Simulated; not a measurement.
Consider Cu vacancy in Al2Cu (I4/mcm), neutral cell. Level of theory: PBE, PAW (plane waves to 420 eV).

Settings: 48 host sites, the relaxed PBE lattice, a 2×3×2 k-point mesh shifted by half a step, smearing 0.10 eV, spin-restricted, no image-charge correction. Static, classical nuclei. Forms of the defect that were not tried may lie lower.

Barriers: single points on a 3×5×3 k-point mesh shifted by half a step at the bands' geometries.

The step: one Al neighbour of the other sublattice jumps into the vacancy and becomes an antisite; the atom moves 2.27 Å along (-0.14, -0.30, -0.23) of the unit cell; from a vacant Cu site with 10 nearest neighbours to a vacant Al site with 5 nearest neighbours, Al on the Cu site 2.59 Å away; the moving atom starts with neighbours Al at 2.77, Al at 2.81, Al at 2.90, Al at 3.04, Al at 3.09, Al at 3.12, 3 Al at 3.16, Al at 3.21; Cu at 2.51, Cu at 2.60, Cu at 2.63 Å and ends with Al at 2.65, 2 Al at 2.66, Al at 2.67, Al at 2.80, Al at 2.81, Al at 2.86; Cu at 2.38, Cu at 2.46 Å.

Question: Give the migration barrier of this step at the level PBE, PAW.

Answer: 0.82 eV forward and 0.080 eV backward. At the saddle the moving atom has neighbours Al at 2.60, Al at 2.62, Al at 2.70, Al at 2.71, Al at 3.09; Cu at 2.38, Cu at 2.63 Å. The saddle point's order was not checked.
